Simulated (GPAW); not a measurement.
**Sensitivity of a calculation on LaCePt₂ (Amm2, 4 atoms in the cell) to its settings**

```xyz
4
Lattice="4.4486 0.0000 0.0000 0.0000 1.9674 5.5491 0.0000 -1.9674 5.5491" Properties=species:S:1:pos:R:3 pbc="T T T"
La     2.2243     0.0000     1.5126
Ce     0.0000     0.0000     9.6163
Pt     0.0000     0.0000     6.5656
Pt     2.2243     0.0000     4.5021
```
Moments meant for the start (each program seeds them in its own way; μB, in the order of the atoms La Ce Pt Pt): 0.0 1.0 0.0 0.0.

Base run A: LDA (Perdew-Wang 92), GPAW PAW datasets LDA (gpaw-data 1.0.1) (GPAW 25.7.0), self-consistent single point.

Its settings: spinpol = true; mode = pw; ecut = 850 eV; xc = LDA; kpts = 4 5 5; mesh shift (steps) = 0 0 0; occupations.name = marzari-vanderbilt; occupations.width = 0.272 eV; nbands = -12; symmetry.symmorphic = false; symmetry.tolerance = 0.0005; maxiter = 120.

The starting cell comes from a database of computed structures (which also holds hypothetical and non-ambient phases and stackings), without a prior relaxation at this level. Its lattice was rescaled by a random factor within 2.5 % of one. The starting moments vanished: the run ended non-magnetic, which need not be the lowest state. The f electrons are in the valence without U or exact exchange, which can misplace them near the Fermi level. Spin-orbit terms, which matter for f shells, are left out. In the base run, with a pressure of about -5 GPa the cell is away from its equilibrium volume at this level. Without a gap this mesh is coarse (it stands for a supercell whose shortest vector is 18 Å).

ΔF is the free energy per atom less that of run A. A dash stands where there is no value to compare (another energy zero or no entropy term, no result, no spin, no clean gap, or a mesh too coarse for one). 

Run A gave: pressure (GPa) -5.39; largest force (eV/Å) 0.117; size of the net moment (μB/atom) 0.00.

Runs:
- B: occupations.name: marzari-vanderbilt → fermi-dirac; occupations.width: 0.272 eV → 0.05 eV
- C: ecut: 850 eV → 510 eV
- D: mixer.beta: default → 0.15
- E: mixer.method: default → sum

Task: What does run C change against A?

Result: The free energy goes up by 4.2 meV/atom. The largest force hardly changes (0.117 to 0.122 eV/Å): a shift this small is close to the scatter left by the self-consistency, since a change of mixing alone (run D) already gives 0.119 eV/Å.

Task: What does run B change against A?

Result: The free energy goes up by 1.3 meV/atom, the pressure goes from -5.39 to -5.55 GPa and the largest force goes from 0.117 to 0.134 eV/Å.

```json
[
 {"run": "A", "ΔF (meV/atom)": "0.00", "pressure (GPa)": "-5.39", "largest force (eV/Å)": "0.117", "size of the net moment (μB/atom)": "0.00"},
 {"run": "B", "ΔF (meV/atom)": "1.27", "pressure (GPa)": "-5.55", "largest force (eV/Å)": "0.134", "size of the net moment (μB/atom)": "0.00"},
 {"run": "C", "ΔF (meV/atom)": "4.2", "pressure (GPa)": "–", "largest force (eV/Å)": "0.122", "size of the net moment (μB/atom)": "0.00"},
 {"run": "D", "ΔF (meV/atom)": "0.00", "pressure (GPa)": "-5.39", "largest force (eV/Å)": "0.119", "size of the net moment (μB/atom)": "0.00"},
 {"run": "E", "ΔF (meV/atom)": "-1.37", "pressure (GPa)": "-5.21", "largest force (eV/Å)": "0.109", "size of the net moment (μB/atom)": "0.15"}
]
```

Run E ended in another state than A: it kept a moment, mostly on Ce, and lies lower. Its differences from A come from that change of state, not from the mixing as such, and A's non-magnetic state is not the lowest at these settings.
